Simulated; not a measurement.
# TiSi2: response to strain

Start from TiSi$_{2}$ (space group Cmcm, No. 63).

```
CELL_PARAMETERS angstrom
      1.77307    -6.78170     0.00000
      1.77307     6.78170     0.00000
      0.00000     0.00000     3.57984
ATOMIC_POSITIONS crystal
  Si 0.94083 0.05917 0.75000
  Si 0.05917 0.94083 0.25000
  Si 0.25028 0.74972 0.75000
  Si 0.74972 0.25028 0.25000
  Ti 0.60319 0.39681 0.75000
  Ti 0.39681 0.60319 0.25000
```

Cartesian axes are those of the cell as printed.

Strains are applied to the cell and any free atomic positions relax; under biaxial strain the out-of-plane vector relaxes too; under stress the whole cell relaxes.

Calculations: Kohn–Sham DFT with the PBE functional, run with PAW and 420 eV plane waves, without spin-orbit coupling.

Notes on the quantities. energy relative to the base: free energy F.

```csv
case,volume per atom,energy relative to the base,space group
base,14.35 Å³,0 meV/atom,Cmcm (No. 63)
"biaxial strain +4.21 %, plane normal [001], relaxed out of plane",15.25 Å³,–,Cmcm (No. 63)
uniaxial strain ε_yy = −0.35 %,14.30 Å³,+0.1 meV/atom,Cmcm (No. 63)
tensor shear ε_xy = +2.90 %,14.34 Å³,+17 meV/atom,P2_1/m (No. 11)
tensor shear ε_yz = +0.55 %,14.35 Å³,+0.7 meV/atom,C2/m (No. 12)
"uniaxial stress, 3 GPa tension along x",14.45 Å³,+1.9 meV/atom,Cmcm (No. 63)
"uniaxial stress, 5 GPa compression along z",14.23 Å³,+4.2 meV/atom,Cmcm (No. 63)
```

Without a gap, meshes like the base's 14×14×13 leave anisotropic stresses uncertain by several tenths of a GPa, and small strain energies with them. Stability under load was not tested beyond the relaxation. All final runs are without spin polarisation.
